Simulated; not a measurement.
**Cl on the Te site (broken-bond start) in zinc-blende CdTe**

Computed with PBE, PAW (plane waves to 420 eV). A supercell of 64 sites (2×2×2 repeats of a cell of 8 atoms) was used; the energies come from a 2×2×2 shifted sampling of its zone. Sites at the start: the Te site; started 0.95 Å off site, one bond broken. Energies of charged states are corrected for periodic images (point charge plus alignment at distant sites). Dielectric constants: PBE linear response of the host. Host gap at this level: 0.58 eV. These values are not converged in cell size to better than tenths of an eV. Levels are measured in PBE's own, too narrow, gap. Spin–orbit coupling is left out, which matters for these heavy elements. Each state is the lowest found from its start.

Charges with a result: +1, 0, −1. Others weren't obtained, and one of them could lie lower, also by skipping a charge.

| charge | moment (μB) | largest move off a lattice site (Å) | image correction with alignment (eV) |
|---|---|---|---|
| +1 | not spin-polarised | 0.13 | 0.01 |
| 0* | quenched | 0.07 | – |
| −1* | not spin-polarised | 0.04 | – |

* At this level the carrier isn't localised at the defect: at charge 0 electrons occupy the conduction band; at charge −1 electrons occupy the conduction band. Such a state is shallow or no state of the defect, and this cell gives it no level.

Starting moments that weren't kept: charge 0 began with 1 μB and ended with 0.0.

No other site or start that was run ended lower by more than 0.1 eV.
